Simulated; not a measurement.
Cell and atoms of amorphous Si₃₀N₄₀Cu:

```xyz
71
Lattice="9.2859 0.0000 0.0000 0.0000 9.2859 0.0000 0.0000 0.0000 9.2859" Properties=species:S:1:pos:R:3 pbc="T T T"
Si     2.5866     7.7119     3.9300
Si     4.5897     0.4467     2.6339
Si     7.2787     6.8262     8.0138
Si     7.5811     1.1257     2.4069
Si     3.3018     3.0240     7.6100
Si     4.6704     7.1428     5.9997
Si     1.5470     3.0213     0.7491
Si     4.0756     5.3936     4.2136
Si     8.0961     3.8134     4.2231
Si     9.0175     8.6212     4.3683
Si     0.8975     2.5466     3.1095
Si     2.9511     7.3458     8.8749
Si     7.2144     5.5186     1.4607
Si     1.8383     3.8757     5.3241
Si     6.6139     0.7094     8.8177
Si     4.6637     6.8299     1.8757
Si     1.2077     0.0021     1.4980
Si     8.9119     4.8411     6.4398
Si     9.1857     7.0689     2.5183
Si     6.3069     3.0008     6.7188
Si     4.1636     0.0749     7.0738
Si     6.2564     0.5368     4.9515
Si     5.2543     5.4205     8.4135
Si     4.0716     2.2885     4.8383
Si     1.6580     0.9754     5.7552
Si     6.8027     6.3307     3.7260
Si     3.7421     0.9531     0.5003
Si     0.3563     5.4951     9.1035
Si     8.2874     0.4418     7.0190
Si     2.2346     5.5053     1.9256
N      0.3537     4.6802     4.8862
N      3.9281     8.1268     2.7971
N      6.3312     6.8603     2.1368
N      1.5457     3.9576     2.2411
N      8.4544     2.3521     3.3436
N      4.8924     0.5910     8.5470
N      3.3382     7.8853     7.2976
N      2.4225     8.8636     0.4102
N      1.4228     2.3136     4.7114
N      0.2748     3.7817     9.1797
N      1.9511     6.0150     0.1955
N      1.9099     3.9053     7.0265
N      7.9193     0.1672     5.3545
N      3.2873     1.5324     6.4410
N      5.1563     8.8167     5.7866
N      3.6339     1.4030     3.5601
N      4.4134     6.6122     0.1750
N      7.1417     1.4216     0.8932
N      7.4977     4.0161     5.9263
N      1.5543     6.8597     2.8006
N      6.2679     0.4045     3.2452
N      3.1704     6.5992     5.0809
N      7.2192     1.7467     7.5234
N      1.2016     1.6233     1.6951
N      6.7940     5.3363     9.1263
N      5.5255     6.1361     4.7474
N      4.9114     3.7977     7.6166
N      5.8042     6.5032     7.1962
N      5.7152     2.1666     5.3341
N      1.4367     8.8362     4.7239
N      8.7770     6.1728     1.1664
N      7.2725     4.7598     3.0655
N      8.3318     7.0706     4.0512
N      9.0621     8.8668     2.4328
N      8.8911     6.0932     7.5951
N      7.5499     8.5668     8.1619
N      3.8624     5.4136     2.4957
N      3.5166     3.9268     4.8577
N      2.9625     2.4593     9.2095
N      0.6230     0.9015     7.0960
Cu     0.3085     2.7153     7.6574
```

The numbers are results of PBE, scalar-relativistic without spin-orbit coupling (plane waves to 420 eV, PAW), not measurements. In the spin-polarised cell the level spacing at the Fermi energy can part levels of unlike spin.

A CHGNet melt-quench gave the starting glass, which DFT then relaxed. N atoms were pushed apart under 1.9 Å during the dynamics, to hinder bonds among them. The hot cell started wider than the set density and was brought back towards it in steps. It is the lowest in DFT energy of 2 quenches. It is a model cell: composition and starting density were chosen by hand, and all elements were melted together. No dispersion term was used. Its density started from a set value of 3.04 and ended at 3.04 g/cm³. Cooling (nominally 450 K/ps over its main leg) ran many orders faster than in experiment, which tends to leave more defects and strain. One small periodic cell is one sample of the glass; other quenches scatter about these values. The volume was held where the preparation left it, at a PBE pressure of 4.9 GPa. Stress components on the final sampling reach 7.3 GPa. Cycles of charging lowered its energy after that relaxation.

Neighbours within Si-Si 2.60 Å, Si-N 2.24 Å, Si-Cu 2.67 Å, N-N 1.70 Å, N-Cu 2.44 Å, Cu-Cu 2.90 Å count as bonded. Two cations that share two anions don't count as bonded, nor two that share one unless they lie closer than Si-Si 2.38 Å, Si-Cu 2.60 Å, Cu-Cu 2.82 Å.

Problem. Give the coordination numbers, mean bond lengths and angles.

Solution. 
* **Mean coordination of Si by anions**: 3.90 (4 with 3, 25 with 4, 1 with 5); 3 close contacts or bonds to cations besides
* **Mean coordination of N**: 3.00 (2 with 2, 36 with 3, 2 with 4)
* **Mean coordination of Cu by anions**: 3.00 (1 with 3); 1 close contacts or bonds to cations besides
* **Mean Si-N bond**: 1.755 Å (spread 0.074 Å, 117 counted)
* **Mean N-Cu bond**: 1.959 Å (spread 0.098 Å, 3 counted)
* **Mean Si-Si bond**: 2.351 Å (spread 0.000 Å, 1 counted)
* **Bond angle at Si**: mean 109.1°, spread 12.9°
* **Bond angle at N**: mean 115.5°, spread 15.4°
* **Bond angle at Cu**: mean 103.4°, spread 27.3°

Problem. Which atoms depart from the most common coordination of their element?

Solution. Si6 has 5 (N45 1.76 Å, N58 1.77 Å, N56 1.82 Å, N52 1.84 Å, N37 2.00 Å); Si17 has 3 (N54 1.63 Å, N38 1.69 Å, N64 1.76 Å); N44 has 4 (Si21 1.81 Å, Si25 1.85 Å, Si5 1.90 Å, Si24 1.94 Å); N46 has 2 (Si24 1.62 Å, Si2 1.64 Å); N48 has 2 (Si4 1.60 Å, Si15 1.62 Å); N64 has 4 (Si17 1.76 Å, Si19 1.80 Å, Si10 1.95 Å, Si4 2.14 Å).
